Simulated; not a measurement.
## Pd-slab (√7×√7) on hBN (3×3), twisted by 139.1° (the planes next to the gap being B/N below and Pd above; layers strained to one cell); the local minimum reached from a spacing of 2.1 Å, and another start can end elsewhere

Computed with PBE+D3(BJ) (plane waves to 420 eV, PAW). No spin–orbit coupling. Its k-point mesh 5×5×1, Fermi–Dirac width 0.05 eV. A dipole correction is on.

* **gap between facing atomic planes**: 2.82 Å
* **step of the vacuum level across the stack (top less bottom)**: +0.98 eV
* **in-plane strain of Pd-slab against the same thin slab relaxed alone**: +5.2 %
* **interaction energy of the frozen layers**: -38.7 meV/Å²
* **end of the far start of the same cell**: spacing 2.80 Å, energy 0.0 meV/Å² against this one
* **interaction energy without the D3 term at this geometry**: +4.1 meV/Å²
* **work functions of the lower and upper faces**: 4.19 and 5.17 eV
* **electron and hole barriers of hBN, by shifting the isolated sheet's edges rigidly with the potential inside it**: 2.89 and 1.78 eV
* **work function of the free Pd-slab face**: 5.17 eV
* **electron barrier by the Schottky–Mott rule, from the layers frozen as in the stack**: 4.12 eV

```
CELL_PARAMETERS angstrom
      7.52646     0.00000     0.00000
     -3.76323     6.51810     0.00000
      0.00000     0.00000    27.83800
ATOMIC_POSITIONS crystal
  B  0.11116 0.22229 0.32654
  B  0.11153 0.55589 0.32638
  B  0.11113 0.88884 0.32654
  B  0.44404 0.22190 0.32784
  B  0.44411 0.55564 0.32638
  B  0.44436 0.88847 0.32638
  B  0.77810 0.22215 0.32784
  B  0.77785 0.55596 0.32784
  B  0.77771 0.88887 0.32654
  N  0.22222 0.11104 0.32583
  N  0.22212 0.44451 0.32503
  N  0.22239 0.77788 0.32503
  N  0.55570 0.11096 0.32734
  N  0.55526 0.44430 0.32734
  N  0.55549 0.77761 0.32503
  N  0.88896 0.11118 0.32583
  N  0.88904 0.44474 0.32734
  N  0.88882 0.77778 0.32583
  Pd 0.33333 0.66667 0.43022
  Pd 0.18955 0.95196 0.42972
  Pd 0.47593 0.38081 0.42897
  Pd 0.76241 0.81045 0.42972
  Pd 0.61919 0.09513 0.42897
  Pd 0.90487 0.52407 0.42897
  Pd 0.04804 0.23759 0.42972
  Pd 0.09460 0.47609 0.50866
  Pd 0.95293 0.76110 0.50850
  Pd 0.23890 0.19184 0.50850
  Pd 0.52391 0.61851 0.50866
  Pd 0.38149 0.90540 0.50866
  Pd 0.66667 0.33333 0.50838
  Pd 0.80816 0.04707 0.50850
  Pd 0.14286 0.71429 0.58597
  Pd 0.00000 0.00000 0.58567
  Pd 0.28571 0.42857 0.58597
  Pd 0.57143 0.85714 0.58597
  Pd 0.42857 0.14286 0.58583
  Pd 0.71429 0.57143 0.58583
  Pd 0.85714 0.28571 0.58583
  Pd 0.33333 0.66667 0.66497
  Pd 0.19048 0.95238 0.66491
  Pd 0.47619 0.38095 0.66495
  Pd 0.76190 0.80952 0.66491
  Pd 0.61905 0.09524 0.66495
  Pd 0.90476 0.52381 0.66495
  Pd 0.04762 0.23810 0.66491
```
